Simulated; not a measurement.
**InP: thickness series**

Consider InP in the zinc blende structure (space group F-43m, No. 216; a = 5.960 Å). Axes: x, y, z lie along the cube axes.

Free-standing slabs (2 atom(s) a layer) normal to [110] with 15 Å of vacuum; in-plane cell held at bulk. The atoms were relaxed with the symmetry of the cut slab kept: the single layer stays flat, and slabs with an odd number of layers keep a mirror plane through their middle layer, so these may not be the lowest structures.

The values are results of PBE (PAW; 420 eV plane waves; no SOC), earlier PAW set, not measurements.

Notes on the quantities. excess energy per area of both faces: slab less bulk energy over the cell's area: twice a surface energy.

```json
[
 {"change": "base", "thickness between the outermost nuclei": "–", "band gap": "0.44 eV", "excess energy per area of both faces": "–", "gap character": "–"},
 {"change": "1 layer", "thickness between the outermost nuclei": "–", "band gap": "0.12 eV", "excess energy per area of both faces": "–", "gap character": "direct at U"},
 {"change": "2 layers", "thickness between the outermost nuclei": "2.57 Å", "band gap": "1.83 eV", "excess energy per area of both faces": "0.93 J/m²", "gap character": "direct at Γ"},
 {"change": "3 layers", "thickness between the outermost nuclei": "4.66 Å", "band gap": "0.74 eV", "excess energy per area of both faces": "(withheld)", "gap character": "indirect, Γ → X"},
 {"change": "4 layers", "thickness between the outermost nuclei": "6.81 Å", "band gap": "(withheld)", "excess energy per area of both faces": "(withheld)", "gap character": "direct at Γ"},
 {"change": "5 layers", "thickness between the outermost nuclei": "8.87 Å", "band gap": "1.05 eV", "excess energy per area of both faces": "1.18 J/m²", "gap character": "direct at Γ"},
 {"change": "6 layers", "thickness between the outermost nuclei": "11.00 Å", "band gap": "1.00 eV", "excess energy per area of both faces": "1.17 J/m²", "gap character": "direct at Γ"},
 {"change": "7 layers", "thickness between the outermost nuclei": "13.09 Å", "band gap": "0.93 eV", "excess energy per area of both faces": "1.18 J/m²", "gap character": "direct at Γ"}
]
```

Problem. Some entries are withheld; estimate them.

Solution. 
- 3 layers, excess energy per area of both faces: 1.26 J/m²
- 4 layers, band gap: 1.22 eV
- 4 layers, excess energy per area of both faces: 1.15 J/m²

The excess energy carries the mismatch between the slab's and the bulk's meshes. No phonon test of stability was made. A zero or small gap of InP can be the functional's error rather than a property of the material. k-point labels follow each cell's own Brillouin zone.
